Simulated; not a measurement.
Start from CdSe in the zinc blende structure (space group F-43m, No. 216).

```
CELL_PARAMETERS angstrom
      0.00000     3.09821     3.09821
      3.09821     0.00000     3.09821
      3.09821     3.09821     0.00000
ATOMIC_POSITIONS crystal
  Cd 0.00000 0.00000 0.00000
  Se 0.25000 0.25000 0.25000
```

Cartesian axes are those of the cell as printed.

Level of theory: DFT with PBE, PAW potentials and a 420 eV plane-wave cutoff, no SOC.

Base values:

The band gap is 0.49 eV and the valence-band top at Γ is 0.00, 0.00, 0.00 eV.

Modification: biaxial strain +1.00 %, plane normal [001], relaxed out of plane (Cartesian); in-plane vectors clamped, the third vector and the atoms free.

Problem. What happens to the band gap, energy relative to the base, in-plane stress and valence-band top at Γ?

Solution. The band gap drops by 0.059 eV (0.49 eV → 0.44 eV); the energy goes up by 0.8 meV/atom; the mean in-plane stress (compression positive) amounts to -0.4 GPa; the valence-band top at Γ (three highest levels, from the VBM) changes from 0.00, 0.00, 0.00 eV to 0.00, -0.07, -0.07 eV.

Stability against distortions was not tested.
